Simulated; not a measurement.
GaAs (F-43m): electron mass 0.0576 mₑ, hole mass 0.401 mₑ, dielectric constants ε∞ = 14.3 and ε₀ = 16.2, effective LO phonon energy 35 meV (band masses from r2SCAN with spin-orbit coupling, rigid bands in cell and atoms relaxed with r2SCAN; dielectric constants and zone-centre modes from PBEsol on its own relaxed cell).

Question: Estimate a shallow donor's binding energy, its radius and the Mott density in the hydrogenic model.

Answer: E_d = 13.606 eV × m/ε₀² = 2.99 meV and a = 0.0529 nm × ε₀/m = 14.9 nm; n^(1/3) a = 0.26 gives 5.3e15 cm⁻³. The orbit spans many cells, so the model is sensible.

Question: Bracket the exciton binding energy.

Answer: The reduced mass is 0.0504 mₑ, which gives 2.61 meV with ε₀ and 3.35 meV with ε∞. Both lie under the phonon energy, so the ions follow and the static value is the better guide.

Isotropic masses (harmonic means over directions) and a parabolic band; the masses carry the functional's gap error, and so do the dielectric constants: PBEsol's too small gap makes them too high, which makes the binding energies too low and the donor's radius too large.
